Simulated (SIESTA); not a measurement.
Worked example: self-consistent single point of a (001) slab of LiCl (cut from a parent of space group no. 225; 8 atoms in the cell) in SIESTA.

Level of theory: GGA PBEsol, numerical atomic orbitals TZP, PseudoDojo PBEsol standard norm-conserving potentials (rewritten from UPF to PSML) in SIESTA 5.4.2.

The change in words: vacuum of 4 angstrom (first run: 14 Å). Reference geometry:
```
CELL_PARAMETERS angstrom
      3.64543     0.00000     0.00000
     -3.64543     3.64543     0.00000
      0.00000     0.00000    21.73310
ATOMIC_POSITIONS crystal
  Cl 0.00000 0.50000 0.44070
  Cl 0.00000 0.00000 0.32209
  Cl 0.00000 0.50000 0.67791
  Cl 0.00000 0.00000 0.55930
  Li 0.00000 0.00000 0.44070
  Li 0.00000 0.50000 0.32209
  Li 0.00000 0.00000 0.67791
  Li 0.00000 0.50000 0.55930
```

Reference input (self-consistent single point, DFT, GGA PBEsol, numerical atomic orbitals TZP, PseudoDojo PBEsol standard norm-conserving potentials (rewritten from UPF to PSML)): XC.functional = GGA; XC.authors = PBEsol; potentials = PseudoDojo PBEsol standard; PAO.BasisSize = TZP; PAO.EnergyShift = 0.01 Ry; MeshCutoff = 400 Ry; kgrid.MonkhorstPack = 4 4 1; OccupationFunction = FD; ElectronicTemperature = 50 meV; PAO.Polarization.NonPerturbative = true; MaxSCFIterations = 150; SCF.Mixer.Method = Pulay. This run's input differs from it in these lines:

```diff
@@ -14,3 +14,3 @@
     -3.645432000    3.645432000    0.000000000
-     0.000000000    0.000000000   21.733098000
+     0.000000000    0.000000000   11.733114000
 %endblock LatticeVectors
@@ -18,10 +18,10 @@
 %block AtomicCoordinatesAndAtomicSpecies
-     0.000000000    0.500000000    0.440696000  1
-     0.000000000    0.000000000    0.322089000  1
-     0.000000000    0.500000000    0.677911000  1
-     0.000000000    0.000000000    0.559304000  1
-     0.000000000    0.000000000    0.440696000  2
-     0.000000000    0.500000000    0.322089000  2
-     0.000000000    0.000000000    0.677911000  2
-     0.000000000    0.500000000    0.559304000  2
+     0.000000000    0.500000000    0.390152000  1
+     0.000000000    0.000000000    0.170458000  1
+     0.000000000    0.500000000    0.829542000  1
+     0.000000000    0.000000000    0.609848000  1
+     0.000000000    0.000000000    0.390152000  2
+     0.000000000    0.500000000    0.170458000  2
+     0.000000000    0.000000000    0.829542000  2
+     0.000000000    0.500000000    0.609848000  2
 %endblock AtomicCoordinatesAndAtomicSpecies
```

Log, with long lists cut:

```
        iscf     Eharris(eV)        E_KS(eV)     FreeEng(eV)     dDmax    Ef(eV) dHmax(eV)
   scf:    1    -2575.463742    -2571.828080    -2571.828080  1.499431 -5.174138  0.918551
   scf:    2    -2572.109817    -2571.987480    -2571.987480  0.042381 -5.236415  0.398547
   scf:    3    -2572.065307    -2572.034359    -2572.034359  0.035820 -5.320337  0.194779
   scf:    4    -2572.044898    -2572.040530    -2572.040530  0.016903 -5.381618  0.126668
   scf:    5    -2572.041841    -2572.041243    -2572.041243  0.008202 -5.441045  0.046672
   [... 3 lines left out ...]
   scf:    9    -2572.041386    -2572.041386    -2572.041386  0.000059 -5.470120  0.001000
   scf:   10    -2572.041386    -2572.041386    -2572.041386  0.000060 -5.469979  0.000545
   scf:   11    -2572.041386    -2572.041386    -2572.041386  0.000040 -5.469887  0.000264
   scf:   12    -2572.041386    -2572.041386    -2572.041386  0.000009 -5.469837  0.000169
SCF Convergence by DM+H criterion
max |DM_out - DM_in|         :     0.0000092214
max |H_out - H_in|      (eV) :     0.0001687284
SCF cycle converged after 12 iterations

Using DM_out to compute the final energy and forces

siesta: E_KS(eV) =            -2572.0414

siesta: E_KS - E_eggbox =     -2572.0414

siesta: Atomic forces (eV/Ang):
     1    0.000000   -0.000000   -0.006600
     2   -0.000000    0.000000   -0.204918
     3    0.000000   -0.000000    0.204918
     4    0.000000   -0.000000    0.006600
     5   -0.000000   -0.000000   -0.045227
     6   -0.000000    0.000000    0.222003
     7   -0.000000   -0.000000   -0.222003
     8   -0.000000    0.000000    0.045227
   Tot    0.000000   -0.000000    0.000000
   Max    0.222003
   Res    0.088207    sqrt( Sum f_i^2 / 3N )
   Max    0.222003    constrained

   [... lines left out ...]
siesta: FreeEng =     -2572.041386
   [... lines left out ...]
siesta:     0.016191    0.000008   -0.000000
siesta:     0.000008    0.016229    0.000000
siesta:    -0.000000   -0.000000    0.013056

siesta: Cell volume =        155.923399 Ang**3

siesta: Pressure (static):
siesta:                Solid            Molecule  Units
siesta:          -0.00016510         -0.00016513  Ry/Bohr**3
siesta:          -0.01515868         -0.01516183  eV/Ang**3
siesta:         -24.28689076        -24.29193337  kBar
```

The run converged in 12 iterations. Against the reference run the free energy drops by 24.1 meV/atom, the largest force goes from 0.348 to 0.222 eV/Å and the gap on the mesh goes from 5.759 to 5.356 eV.

The starting cell has typed, rounded lattice constants, without a prior relaxation at this level. The slab is cut from that crystal, and its faces are unrelaxed. Its lattice was rescaled by up to half a per cent. Spin polarisation is off, which suits this closed-shell, stoichiometric slab; a gap of a slab can lie between surface states. Values carry the incompleteness of an atom-centred basis: across the thin vacuum, each face can borrow orbitals of the next periodic image, so part of the changes in energy, forces and gap can be basis-set superposition rather than a physical interaction between slabs.

Cost on one core of a shared machine: roughly 70 s.
